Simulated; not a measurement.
# MgTe (P6₃/mmc, No. 194, 4 atoms in the cell; start mp-1017510; NiAs type, known as a high-pressure phase): smallest direct gap on the k points sampled by level of theory

No measured value is used here.

Unless a cell is named, each level is at its own relaxed cell (LDA 24.98 Å³/atom).

Put these levels in order of the smallest direct gap on the k points sampled that they give for MgTe (P6₃/mmc, No. 194, 4 atoms in the cell; start mp-1017510; NiAs type, known as a high-pressure phase), smallest first: G0W0@HSE06, LDA, PBEsol+SOC.

PBEsol+SOC (1.72 eV), LDA (2.03 eV), G0W0@HSE06 (3.43 eV)

At these levels the smallest gap is indirect and lower: G0W0@HSE06 2.14, LDA 0.77, PBEsol+SOC 0.59 eV. Computed values are for a static lattice. Levels without +SOC have no spin–orbit coupling; where heavier elements are present it shifts gaps, mostly down, and can invert bands.  A ± on a computed value is a rough bar: the spread of its extrapolation, a floor set from checks against published values, or a statistical error. G0W0@HSE06: GW on a hybrid start was not checked against another program. Values are at the PBEsol cell; LDA at the level's own equilibrium cell. The program's density-functional and Hartree–Fock values are scalar-relativistic unless marked +SOC, with PAW data made under PBE.

A start named mp-… is a Materials Project structure, which need not be a measured phase.
